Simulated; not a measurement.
Consider GaN in the zinc blende structure (space group F-43m, No. 216; a = 4.498 Å). Axes: x, y, z lie along the cube axes.

All numbers come from r2SCAN, PAW, 500 eV (no spin-orbit coupling).

Before the change:

```
Item                                    Value
-----------------------------  --------------
Electron mass                  0.17 mₑ (at Γ)
Valley order                        Γ 2.17 eV
Shortest interatomic distance      3.681 bohr
```

It is then changed as follows: the cell is compressed by 3.00 % along z with no lateral relaxation, atoms relaxed at fixed cell.

**Question.** Estimate the effect on the electron mass.

**Answer.** The electron mass goes from 0.17 mₑ (at Γ) to 0.18 mₑ (at Γ).

**Question.** What happens to the valley order?

**Answer.** The valley order (the lowest conduction-band minima on the path, energy above the VBM, named in the base's zone) goes from Γ 2.17 eV to Γ 2.28 eV; X along [001] 3.56 eV; X along [100] 3.77 eV. The X valleys exist before the change too, though not listed there: cubic symmetry makes them equivalent, and the strain splits them.

**Question.** Predict the new shortest interatomic distance.

**Answer.** The shortest interatomic distance drops by 0.0364 bohr to 3.644 bohr.

The levels and masses belong to the bands next to the band gap. Only the changed cell carries an imposed strain. Masses are band curvatures over ±0.01 Å⁻¹ around the edge. Stability against distortions was not tested. This is not the structure that GaN has at room temperature and ambient pressure.
